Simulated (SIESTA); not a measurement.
## Several settings converged on a (111) slab of Rh (cut from a parent of space group no. 225; 3 atoms in the cell)

```
Rh
1.0
    2.70044     0.00000     0.00000
    1.35022     2.33865     0.00000
    0.00000     0.00000    18.40981
Rh
3
Direct
  0.33333   0.33333   0.38023
  0.66667   0.66667   0.50000
  0.00000   0.00000   0.61977
```

Base method: GGA PBE, numerical atomic orbitals TZP, PseudoDojo PBE standard norm-conserving potentials (rewritten from UPF to PSML) (SIESTA 5.4.2).

Base settings: XC.functional = GGA; XC.authors = PBE; potentials = PseudoDojo PBE standard; PAO.BasisSize = TZP; PAO.EnergyShift = 0.005 Ry; MeshCutoff = 300 Ry; kgrid.MonkhorstPack = 6 6 1; OccupationFunction = FD; ElectronicTemperature = 0.1 eV; MaxSCFIterations = 150.

Core times come from one kind of shared machine, to one figure; runs under 30 s give none.

**The vacuum**

The mesh stays at the base's, so the ladder's end is converged at best in this setting alone.

Only quantities that move along the ladder and can be compared are tabulated; forces are left out, as grid noise moves with the cell.

```csv
vacuum between outermost atoms (Å),free energy less the last step's (meV/atom),core time / last (rough)
3.0,-411.13,0.7
5.0,-31.78,0.9
7.0,-1.02,0.7
10.0,0.11,0.8
14.0,0.01,0.9
30.0,0.00,1
```

Smallest vacuum between outermost atoms (Å) that holds the free energy within 5 meV/atom of the last step, with all finer ones: 7.0; the step before is off by 32 meV/atom.

**The k-point mesh**

Only quantities that move along the ladder and can be compared are tabulated.

```tsv
kgrid.MonkhorstPack	free energy less the last step's (meV/atom)	largest difference of a force vector from the last step's (eV/Å)	core time / last (rough)
3 3 1	662.24	0.768	0.3
5 5 1	19.80	0.212	0.3
6 6 1	23.11	0.096	0.3
9 9 1	1.56	0.015	0.3
12 12 1	0.98	0.007	0.3
36 36 1	0.00	0.000	1
```

Coarsest kgrid.MonkhorstPack that holds the free energy within 5 meV/atom of the last step, with all finer ones: 9 9 1, at about 0.3 of the last step's time; the step before is off by 23 meV/atom.

**The cutoff of the real-space grid**

The mesh stays at the base's, so the ladder's end is converged at best in this setting alone.

Only quantities that move along the ladder and can be compared are tabulated.

```tsv
MeshCutoff	free energy less the last step's (meV/atom)	largest difference of a force vector from the last step's (eV/Å)	core time / last (rough)
150 Ry (164 Ry used)	-13.71	0.013	–
180 Ry (183 Ry used)	-7.59	0.007	–
210 Ry (214 Ry used)	-3.17	0.001	0.3
300 Ry (301 Ry used)	-0.89	0.003	0.5
360 Ry (380 Ry used)	-0.71	0.001	0.6
600 Ry (655 Ry used)	0.00	0.000	1
```

Coarsest MeshCutoff that holds the forces within 0.005 eV/Å of the last step, with all finer ones: 210 Ry (214 Ry used), at about 0.3 of the last step's time; the step before is off by 0.007 eV/Å.

Coarsest MeshCutoff that holds the free energy within 2 meV/atom of the last step, with all finer ones: 300 Ry (301 Ry used); the step before is off by 3.2 meV/atom.

On the base run: the starting cell has typed, rounded lattice constants, without a prior relaxation at this level. The slab is cut from that crystal, and its faces are unrelaxed. Its lattice was rescaled by up to half a per cent. Spin polarisation is off. Values carry the incompleteness of an atom-centred basis. Without a gap this mesh is coarse (it stands for a supercell whose shortest in-plane vector is 16 Å).
